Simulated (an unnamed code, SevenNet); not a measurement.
For LiAlO2 (R-3m, No. 166, 4 atoms in the cell; start mp-8001; the layered α phase, a measured one; the γ phase is tetragonal), the machine-learned potential SevenNet-l3i5 (trained on PBE and PBE+U data) gives:

```
Quantity                           Value
------------------------------  --------
equilibrium lattice constant a   2.827 Å
c axis length                   14.392 Å
```

### Question
What does r²SCAN (PAW; the unnamed code) give for the same quantities?

### Answer

- lattice constant a: 2.796 Å (shrinks by 1.1 %)
- lattice parameter c: 14.157 Å (drops by 1.6 %)

Changes are worked out from the printed values.

Unless a cell is named, each level is at its own relaxed cell (SevenNet-l3i5 8.30, r²SCAN 7.99 Å³/atom).

Caveats: the relaxation could not lower the start's symmetry, so the cell can be a saddle point above a distorted one (SevenNet-l3i5). The unnamed code's density-functional and Hartree–Fock values are scalar-relativistic unless marked +SOC, with PAW data made under PBE.

A start named mp-… is a Materials Project structure, which need not be a measured phase.
